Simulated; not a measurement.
Sn vacancy + 1 H in rutile SnO2: one set of geometries, relaxed with PBE, evaluated (PAW, plane waves to 420 eV, 500 eV under r2SCAN) with PBE, r2SCAN.

Cell and caveats: 72-site cell; 2×2×2 shifted k-points; start: the Sn site; 1 H on the vacancy's neighbours; no spin–orbit coupling; finite-size errors of tenths of an eV; relaxed from one start, so a lower configuration may exist; PBE's gap is too narrow, so levels and Fermi-level ranges are squeezed; flagged in the runs: a host whose relaxation on this sampling wasn't shown to rest, a strain field that reaches the edge of the cell.

| quantity | PBE | r2SCAN |
|---|---|---|
| host gap (eV) | 0.68 | 1.33 |
| neutral formation energy against H2 molecule in a box, beta tin (eV) | 8.83 | 10.12 |
| largest moment on one atom at charge 0 (μB) | 0.42 | 0.53 |

PBE narrows the gap by 0.65 eV against r2SCAN, the highest level run.

The program is a first-principles code.
